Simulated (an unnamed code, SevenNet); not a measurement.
## L1₂ (Cu3Au-type) Pt3Co: lattice parameter a by level of theory

No measured value is used here.

```csv
level (code),value (Å)
SevenNet-0,3.890
LDA (unnamed code),3.801
PBE (unnamed code),3.885
r²SCANh (unnamed code),___
```

Question: Some entries are withheld; supply them.

Answer: 
- r²SCANh (unnamed code), value (Å): 3.871

Spin-polarised runs: LDA (parallel moments), PBE (parallel moments), r²SCANh (parallel moments). Density-functional levels without +SOC have no spin–orbit coupling. K meshes differ between the levels. The unnamed code's density-functional and Hartree–Fock values are scalar-relativistic unless marked +SOC, with PAW data made under PBE.

Machine-learned potentials (SevenNet-0) are trained on DFT data: a solid inside that data is no test of them.
